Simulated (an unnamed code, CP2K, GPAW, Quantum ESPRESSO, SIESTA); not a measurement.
## ScAu4 (I4/m, 5 atoms in the cell) computed with different codes at matched settings

Self-consistent single point, at a second geometry (lattice scaled by 0.98). First geometry:

```
ScAu4
1.0
   -3.27168     3.27168     2.01267
    3.27168    -3.27168     2.01267
    3.27168     3.27168    -2.01267
Sc Au
1 4
Direct
  0.00000   0.00000   0.00000
  0.79718   0.60235   0.39953
  0.20282   0.39765   0.60047
  0.60235   0.20282   0.80517
  0.39765   0.79718   0.19483
```

Shared settings, as the unnamed code writes them: kpoints.mp_grid.grid = 6 6 6; scf.occupations.method = gaussian; scf.occupations.width = 0.272 eV. Potentials and cutoffs stand in the table.

```json
[
 {"code": "unnamed code", "model": "LDA (PW92), PAW files made with PBE", "ΔF from the first geometry (meV/atom)": "2.8", "pressure (GPa)": "6.02", "largest force (eV/Å)": "0.059", "cutoff": "420 eV"},
 {"code": "CP2K", "model": "LDA (Pade form), GPW, DZVP-MOLOPT-SR-GTH basis, GTH-PADE potentials (GTH_POTENTIALS)", "ΔF from the first geometry (meV/atom)": "38.6", "pressure (GPa)": "12.48", "largest force (eV/Å)": "0.047", "cutoff": "grid 600 Ry"},
 {"code": "SIESTA", "model": "LDA PW92, numerical atomic orbitals DZP, PseudoDojo LDA standard norm-conserving potentials (rewritten from UPF to PSML)", "ΔF from the first geometry (meV/atom)": "-4.7", "pressure (GPa)": "5.04", "largest force (eV/Å)": "0.130", "cutoff": "grid 350 Ry"},
 {"code": "GPAW", "model": "LDA (Perdew-Wang 92), GPAW PAW datasets LDA (gpaw-data 1.0.1)", "ΔF from the first geometry (meV/atom)": "17.6", "pressure (GPa)": "8.57", "largest force (eV/Å)": "0.045", "cutoff": "850 eV"},
 {"code": "Quantum ESPRESSO", "model": "LDA (PZ), GBRV 1.5 ultrasoft (LDA) pseudopotentials", "ΔF from the first geometry (meV/atom)": "1.1", "pressure (GPa)": "5.70", "largest force (eV/Å)": "0.065", "cutoff": "50 Ry"}
]
```

On the unnamed code's run: spin-orbit coupling is off.

The spread over the programs that give each value: ΔF from the first geometry within 43.3 meV/atom; pressure within 7.44 GPa; largest force within 0.085 eV/Å.

CP2K and SIESTA use small atom-centred bases, whose incompleteness enters pressures, forces and empty levels differently from a plane-wave cutoff. The unnamed code's pressure is given at a fixed set of plane waves, as the other plane-wave codes print theirs; with its correction for the finite basis it is 6.07 GPa. The same LDA comes in different parametrisations, which differ slightly. In the pressure, CP2K (by 6.46) and GPAW (by 2.55) lie more than 1 GPa from the median of the plane-wave programs.

The starting cell comes from a database of computed structures (which also holds hypothetical and non-ambient phases and stackings), without a prior relaxation at this level. Its lattice was rescaled by a random factor within 2.5 % of one. For this run, on top of that: lattice scaled by 0.98.

Left out of this page: Elk and FLEUR (not drawn, or without a comparable value).

Keys are those of the unnamed code.
